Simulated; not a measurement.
Consider this model of molten hafnia (Hf$_{18}$O$_{35}$). The frame is taken from the liquid, at a set temperature of 3300 K (mean kinetic temperature of the stretch 3069 K), run with the CHGNet potential and a short-range wall. O atoms were pushed apart under 1.9 Å during the dynamics, to hinder bonds among them. The volume is set by the preparation, not predicted. It is a model cell: composition and starting density were chosen by hand, and all elements were melted together. Formal charges leave 2 electrons over. Levels lie close to the Fermi energy in this frame, and no moments were tried. The stretch lasted under a few ps.

```
CELL_PARAMETERS angstrom
      8.75832     0.00000     0.00000
      0.00000     8.75832     0.00000
      0.00000     0.00000     8.75832
ATOMIC_POSITIONS crystal
  Hf 0.70748 0.57570 0.59270
  Hf 0.02618 0.79490 0.43525
  Hf 0.55741 0.59742 0.99083
  Hf 0.95851 0.98242 0.07514
  Hf 0.30435 0.73381 0.70755
  Hf 0.11149 0.10300 0.70679
  Hf 0.22102 0.53705 0.12921
  Hf 0.17578 0.22785 0.27887
  Hf 0.46719 0.77930 0.36846
  Hf 0.73296 0.21881 0.85598
  Hf 0.49238 0.20607 0.58170
  Hf 0.95452 0.56206 0.85646
  Hf 0.76452 0.89682 0.73955
  Hf 0.57799 0.17377 0.25045
  Hf 0.35276 0.26562 0.93316
  Hf 0.87505 0.28805 0.50382
  Hf 0.40577 0.93016 0.04215
  Hf 0.85811 0.52220 0.20184
  O  0.46876 0.76104 0.84652
  O  0.90422 0.82949 0.90564
  O  0.25741 0.79950 0.43837
  O  0.66035 0.33690 0.44482
  O  0.39961 0.29265 0.41567
  O  0.96526 0.96872 0.60596
  O  0.17311 0.31388 0.08199
  O  0.36906 0.72923 0.13426
  O  0.88944 0.59947 0.44489
  O  0.58156 0.58496 0.22034
  O  0.67614 0.83227 0.56930
  O  0.78000 0.13033 0.09973
  O  0.93969 0.33584 0.27888
  O  0.49670 0.01548 0.46444
  O  0.09536 0.22007 0.48879
  O  0.55637 0.27222 0.02870
  O  0.59192 0.44978 0.79484
  O  0.30378 0.24878 0.71152
  O  0.17510 0.52339 0.35730
  O  0.71977 0.67512 0.81079
  O  0.86588 0.40403 0.70128
  O  0.79906 0.50468 0.99197
  O  0.06285 0.67353 0.66760
  O  0.05326 0.63387 0.03286
  O  0.98806 0.77169 0.22032
  O  0.36890 0.11656 0.17757
  O  0.06925 0.05022 0.29527
  O  0.93702 0.16020 0.86928
  O  0.60879 0.91317 0.18162
  O  0.22562 0.06725 0.92141
  O  0.72055 0.16345 0.62687
  O  0.30568 0.51589 0.89557
  O  0.47380 0.63442 0.53061
  O  0.26011 0.94896 0.65715
  O  0.61427 0.01689 0.87142
```

Calculation: PBE, scalar-relativistic without spin-orbit coupling (plane waves to 420 eV, PAW). Sampling: one k-point at (1/4, 1/4, 1/4); Fermi-Dirac width 0.1 eV; no spin polarisation. One k-point is coarse where levels lie close to the Fermi energy, as here: forces can move by some tenths of an eV/Å on a denser mesh.

**Question.** What static pressure (without the ions' kinetic part) does the frame have on this sampling and cutoff?

**Answer.** 8.65 GPa

**Question.** Which atoms bear the largest forces, and how large is the r.m.s. force component?

**Answer.** Hf12 (7.06 eV/Å along [0.21, 0.57, -0.79]), O29 (6.86 eV/Å along [-0.14, -0.59, -0.80]), Hf8 (6.61 eV/Å along [0.48, 0.30, 0.83]), O45 (6.30 eV/Å along [-0.40, -0.79, -0.46]), Hf10 (5.67 eV/Å along [-0.60, 0.64, 0.48]), Hf18 (5.14 eV/Å along [0.17, 0.67, 0.72]), O33 (4.85 eV/Å along [-0.20, 0.15, 0.97]), Hf5 (4.78 eV/Å along [-0.44, -0.31, -0.84]). The r.m.s. component is 1.97 eV/Å.
